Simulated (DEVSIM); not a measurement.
Device: TiN/Ta2O5/p-GaAs capacitor, at 300 K.

```csv
layer (left to right),material,thickness (nm),Na (cm⁻³)
1,Ta2O5,12.0,-
2,GaAs,2200,8.8e16
```

Metal gate on the left, work function 4.7 eV. Fixed charge at the semiconductor interface -1.4e10 cm⁻² (in units of +e); interface traps 1e10 cm⁻² eV⁻¹, uniform in energy, neutral level at 0.5 of the gap above the valence band.

The device is made up for the run: typed textbook-type constants, with dimensions and the other settings drawn at random. Values at 300 K.

| parameter | Ta2O5 | GaAs |
|---|---|---|
| gap (eV) | 4.4 | 1.424 |
| affinity (eV) | 3.3 | 4.07 |
| permittivity | 24 | 12.9 |
| Nc (cm⁻³) | - | 4.7e17 |
| Nv (cm⁻³) | - | 9e18 |

DEVSIM, 1D Poisson equation in equilibrium, Boltzmann statistics, complete ionisation; no quantum confinement or tunnelling. Metal contacts follow the ideal Schottky-Mott rule: no Fermi-level pinning, no interface dipoles.

Problem. Tabulate band edges, carrier densities and field at 0.2 V on the gate.

Solution. Energies count from the Fermi level of the right contact; mesh points crowd at the junctions.

```tsv
x (μm)	Ec (eV)	Ev (eV)	n (cm⁻³)	p (cm⁻³)	field (V/cm)
0.000	1.200	-3.200	< 1e2	< 1e2	75000
0.001261	1.209	-3.191	< 1e2	< 1e2	75000
0.003620	1.227	-3.173	< 1e2	< 1e2	75000
0.007457	1.256	-3.144	< 1e2	< 1e2	75000
0.01080	1.281	-3.119	< 1e2	< 1e2	75000
0.01200	0.520	-0.904	8.7e8	5800	110000
0.01337	0.538	-0.886	4.2e8	12000	140000
0.01807	0.601	-0.823	3.8e7	130000	130000
0.02659	0.706	-0.718	640000	7900000	120000
0.04517	0.906	-0.518	280	1.8e10	96000
0.08565	1.193	-0.231	< 1e2	1.2e15	46000
0.2175	1.304	-0.120	< 1e2	8.8e16	18
0.4611	1.304	-0.120	< 1e2	8.8e16	≈ 0
0.9919	1.304	-0.120	< 1e2	8.8e16	≈ 0
1.772	1.304	-0.120	< 1e2	8.8e16	≈ 0
2.011	1.304	-0.120	< 1e2	8.8e16	≈ 0
2.120	1.304	-0.120	< 1e2	8.8e16	≈ 0
2.171	1.304	-0.120	< 1e2	8.8e16	≈ 0
2.198	1.304	-0.120	< 1e2	8.8e16	≈ 0
2.206	1.304	-0.120	< 1e2	8.8e16	≈ 0
2.210	1.304	-0.120	< 1e2	8.8e16	≈ 0
2.212	1.304	-0.120	< 1e2	8.8e16	≈ 0
```
